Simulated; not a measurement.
Consider a 32-atom cell of (Ga,In)P started in the zinc blende structure, site fractions Ga 0.500, In 0.500, short-range order 0.00 in the first shell of the mixed sites (0 is random, a negative value favours unlike neighbours), space group P1 at the end. Its start:

```yaml
crystal:
  lattice:
    - [-5.69374, 5.69127, 5.69280]
    - [5.69412, -5.69109, 5.69299]
    - [5.70300, 5.70035, -5.69261]
  atoms:
    - { symbol: In, position: [0.00860, 0.25087, 0.75647] }
    - { symbol: In, position: [0.99544, 0.50034, 0.49397] }
    - { symbol: Ga, position: [0.99106, 0.74934, 0.24481] }
    - { symbol: In, position: [0.24695, 0.00210, 0.75505] }
    - { symbol: Ga, position: [0.00620, 0.99996, 0.00462] }
    - { symbol: In, position: [0.24609, 0.24660, 0.48986] }
    - { symbol: Ga, position: [0.25503, 0.49806, 0.24581] }
    - { symbol: In, position: [0.50506, 0.75133, 0.75389] }
    - { symbol: Ga, position: [0.25433, 0.75501, 0.01124] }
    - { symbol: In, position: [0.49342, 0.98888, 0.48376] }
    - { symbol: Ga, position: [0.49530, 0.24928, 0.24614] }
    - { symbol: In, position: [0.75616, 0.51203, 0.75520] }
    - { symbol: Ga, position: [0.50532, 0.51167, 0.01438] }
    - { symbol: Ga, position: [0.74550, 0.74504, 0.48766] }
    - { symbol: Ga, position: [0.74484, 0.98924, 0.24556] }
    - { symbol: In, position: [0.75424, 0.25365, 0.01172] }
    - { symbol: P, position: [0.26479, 0.51642, 0.01439] }
    - { symbol: P, position: [0.24903, 0.74781, 0.76348] }
    - { symbol: P, position: [0.23547, 0.98500, 0.48742] }
    - { symbol: P, position: [0.50019, 0.26510, 0.01299] }
    - { symbol: P, position: [0.24979, 0.25002, 0.23444] }
    - { symbol: P, position: [0.49529, 0.49347, 0.76349] }
    - { symbol: P, position: [0.50051, 0.73429, 0.48674] }
    - { symbol: P, position: [0.76588, 0.00069, 0.01573] }
    - { symbol: P, position: [0.50375, 0.00344, 0.23469] }
    - { symbol: P, position: [0.74672, 0.24811, 0.74899] }
    - { symbol: P, position: [0.73408, 0.49870, 0.48452] }
    - { symbol: P, position: [0.01599, 0.76513, 0.01671] }
    - { symbol: P, position: [0.75188, 0.75155, 0.25070] }
    - { symbol: P, position: [0.98034, 0.98152, 0.74854] }
    - { symbol: P, position: [0.98380, 0.23595, 0.48610] }
    - { symbol: P, position: [0.01894, 0.51939, 0.25093] }
```

The mixing enthalpy is taken against the end members in the zinc blende type, relaxed in the same cell and mesh.

Computed with PBE (plane waves to 420 eV, PAW). Scalar-relativistic, without spin–orbit coupling; PBE gaps are too small against experiment. Its k-point mesh 3×3×3, Fermi–Dirac width 0.01 eV.

| end member | weight | volume per atom (Å³) | PBE gap (eV) |
|---|---|---|---|
| GaP | 0.500 | 20.88 | 1.57 |
| InP | 0.500 | 26.46 | 0.44 |

Problem. Predict the alloy's volume, bond lengths, mixing enthalpy and gap.

Solution. volume per atom: 23.52 Å³
In–P bonds: 2.560 Å on average, from 2.532 to 2.593 (32)
Ga–P bonds: 2.408 Å on average, from 2.371 to 2.452 (32)
mixing enthalpy per site of the mixed sublattice: 36 meV
departure of the mean lattice parameter from Vegard's line: under 0.15 %, inside the noise of the relaxations
PBE gap over the mesh and listed points off it: 0.84 eV
